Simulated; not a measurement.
**A O vacancy (surface) in a 3x3 cell of the 1x1 (100) surface of rock-salt MgO (cut with top plane Mg + O)**

These are r2SCAN, at the PBE geometry and the start's symmetry (plane waves to 500 eV, PAW) values and carry that method's errors.

Model: 71-atom slab, 6.4 Å thick at the start (thin: gaps and levels are the slab's own), 2x2x1 mesh, Fermi-Dirac 0.01 eV, dipole correction, single point; on the structure that PBE left under its start's symmetry; spin-polarised from one start with parallel moments (other orders not tried), no spin-orbit, no U. The starting moment vanished. The program's check for a lower electronic state was not made.

- formation energy against ½ O2(g) at the same level: 6.56 eV
- gap of the slab on its k-mesh: 1.42 eV
- highest filled level below the top vacuum level: 3.07 eV
- change of the step from the bottom to the top vacuum level, against the clean slab: 0.46 eV
- magnetic moment of the cell: 0.00 μB
